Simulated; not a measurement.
# Pressure series in InHO2

Start from InHO2 (space group Pmn2_1, No. 31; a = 3.292 Å, b = 4.563 Å, c = 5.294 Å).

Cell and atoms are relaxed at each pressure.

Levels (PAW): PBEsol (420 eV, scalar-relativistic without spin-orbit coupling); HSE06 (420 eV, no spin-orbit coupling).

Band gaps by level, all at the geometries relaxed with PBEsol:

```json
[
 {"case": "base", "PBEsol": "1.99 eV", "HSE06": "3.62 eV"},
 {"case": "pressure −1 GPa", "PBEsol": "1.93 eV", "HSE06": "(withheld)"},
 {"case": "pressure 0.3 GPa", "PBEsol": "2.00 eV", "HSE06": "(withheld)"},
 {"case": "pressure 3 GPa", "PBEsol": "2.11 eV", "HSE06": "3.79 eV"},
 {"case": "pressure 5 GPa", "PBEsol": "2.18 eV", "HSE06": "(withheld)"},
 {"case": "pressure 7.5 GPa", "PBEsol": "2.26 eV", "HSE06": "(withheld)"}
]
```

**Question.** Complete the table.

**Answer.** 
- pressure −1 GPa, HSE06: 3.56 eV
- pressure 0.3 GPa, HSE06: 3.64 eV
- pressure 5 GPa, HSE06: 3.88 eV
- pressure 7.5 GPa, HSE06: 3.98 eV

Single points use the geometry relaxed with PBEsol. Load acts through the strain it causes; cell and atoms are relaxed under it. Stability against distortions was not tested. Competing high-pressure phases were not computed.
